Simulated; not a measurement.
Consider a 64-atom cell of (Al,Si)(N,C) started in the wurtzite structure, site fractions Al 0.500, Si 0.500, N 0.500, C 0.500, short-range order +0.04 in the first shell of the mixed sites (0 is random, a negative value favours unlike neighbours), space group P1 at the end. Its start:

```
CELL_PARAMETERS angstrom
      6.23532     0.00135    -0.00249
      0.00234    10.79831    -0.00366
     -0.00404    -0.00342    10.10639
ATOMIC_POSITIONS crystal
  Al 0.00206 0.16338 0.00180
  Al 0.98899 0.17144 0.50290
  Si 0.49887 0.16334 0.00107
  Al 0.50519 0.17273 0.50024
  Si 0.25219 0.41369 0.00487
  Al 0.25174 0.41961 0.49681
  Si 0.00220 0.67439 0.00164
  Al 0.99809 0.66464 0.49931
  Si 0.75005 0.41430 0.00206
  Si 0.74588 0.42153 0.49819
  Al 0.50466 0.66957 0.99973
  Al 0.49775 0.66294 0.49724
  Si 0.25525 0.91724 0.00513
  Al 0.24975 0.91153 0.49518
  Si 0.74568 0.91658 0.00344
  Al 0.74799 0.91286 0.48789
  Al 0.25050 0.08420 0.26421
  Al 0.25242 0.08078 0.73321
  Si 0.75035 0.08562 0.25006
  Al 0.74534 0.08060 0.74491
  Si 0.51519 0.33226 0.24698
  Si 0.50336 0.33620 0.75051
  Si 0.26076 0.58619 0.24761
  Si 0.24478 0.58131 0.75319
  Al 0.99025 0.33061 0.25799
  Al 0.99845 0.33729 0.74989
  Al 0.74815 0.58266 0.25115
  Si 0.75910 0.58094 0.74750
  Si 0.49794 0.82999 0.24929
  Si 0.50352 0.83647 0.75104
  Si 0.00318 0.83773 0.24753
  Al 0.99738 0.83232 0.74988
  C  0.99769 0.16479 0.18952
  N  0.99754 0.17142 0.70210
  C  0.50288 0.16920 0.18040
  N  0.49827 0.18038 0.69708
  N  0.24777 0.42763 0.18178
  N  0.26139 0.42159 0.69723
  N  0.01462 0.66283 0.18021
  C  0.00912 0.65775 0.69620
  C  0.74928 0.41776 0.17606
  C  0.73852 0.41960 0.68896
  C  0.49007 0.66695 0.18806
  N  0.48890 0.66107 0.70472
  C  0.25165 0.91137 0.18878
  N  0.26084 0.90522 0.68975
  C  0.74817 0.91380 0.18997
  C  0.73776 0.90982 0.68168
  C  0.24700 0.08393 0.46004
  N  0.26227 0.08248 0.93343
  C  0.74689 0.08248 0.43121
  N  0.73777 0.08445 0.93789
  C  0.50472 0.34146 0.42817
  C  0.49511 0.33353 0.93601
  N  0.24242 0.58462 0.42400
  N  0.23872 0.57167 0.93827
  N  0.99179 0.34419 0.45094
  N  0.00785 0.34410 0.94235
  C  0.75010 0.57902 0.44180
  N  0.76759 0.57737 0.93531
  N  0.49270 0.82498 0.42872
  C  0.49830 0.83956 0.93399
  N  0.00367 0.82427 0.42285
  C  0.00161 0.83574 0.94608
```

The mixing enthalpy is taken against the end members in the wurtzite type (which need not be the stable form of CSi), relaxed in the same cell and mesh.

Level of theory: PBE (plane waves to 420 eV, PAW). Spin–orbit coupling is left out; PBE gaps are too small against experiment. Its k-point mesh 3×2×2, Fermi–Dirac width 0.01 eV.

```
end member  weight  volume per atom (Å³)  PBE gap (eV)
----------  ------  --------------------  ------------
AlN          0.500                 10.65          4.03
CSi          0.500                 10.50          2.31
```

### Question
Predict the alloy's volume, bond lengths, mixing enthalpy and gap.

### Answer
- volume per atom: 10.67 Å³
- Al–N bonds: 1.970 Å on average, from 1.842 to 2.195 (35)
- C–Si bonds: 1.868 Å on average, from 1.781 to 1.996 (35)
- Al–C bonds: 1.942 Å on average, from 1.870 to 2.035 (29)
- N–Si bonds: 1.858 Å on average, from 1.739 to 2.038 (29)
- mixing enthalpy per site of the first mixed sublattice: 405 meV
- departure of the mean lattice parameter from Vegard's line: +0.3 %
- PBE gap over the mesh and listed points off it: 1.00 eV
